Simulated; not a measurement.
## O vacancy + 1 H (an ordered model of crystalline InGaZnO4 (ordered Ga and Zn layers) host)

Level of theory: PBE, PAW (plane waves to 420 eV). The supercell holds 189 host sites (3×3×1 repeats of a cell of 21 atoms), with a 2×2×1 Γ-centred k-point sampling for the final energies. Sites at the start: the O(4) site; 1 H on the vacancy's neighbours. Energies of charged states are corrected for periodic images (point charge plus alignment at distant sites). Dielectric constants: PBE linear response of the host. Host gap at this level: 1.11 eV. Finite-size and sampling errors can reach tenths of an eV here. Levels are measured in PBE's own, too narrow, gap. Spin–orbit coupling is left out. Each state is the lowest found from its start.

The name describes the start; the neighbours show where the atoms ended.

Charges with a result: +1, 0, −1. Others weren't obtained, and one of them could lie lower, also by skipping a charge.

```csv
charge,moment (μB),point group,largest move off a lattice site (Å),neighbours of the last H atom of the defect at the end (Å),image correction with alignment (eV)
+1,not spin-polarised,C3v,0.32,"Zn 1.94, Zn 1.95, Zn 1.95, Ga 2.71",0.05
0*,quenched,–,0.32,"Zn 1.92, Zn 1.95, Zn 1.95, Ga 2.73",–
−1*,not spin-polarised,C3v,0.32,"Zn 1.93, Zn 1.93, Zn 1.93, Ga 2.73",–
```

* At this level the carrier isn't localised at the defect: at charge 0 electrons occupy the conduction band; at charge −1 electrons occupy the conduction band. Such a state is shallow or no state of the defect, and this cell gives it no level.

Point groups are those of the whole cell at tolerances of 0.03 and 0.1 Å ("near" where only the looser one holds); none is given for unsettled states.

Starting moments that weren't kept: charge 0 began with 1 μB and ended with 0.0.

No other site or start that was run ended lower by more than 0.1 eV.

Flagged in the runs: a doubtful potential alignment, a host whose relaxation on this sampling wasn't shown to rest, host ions not shown at rest.
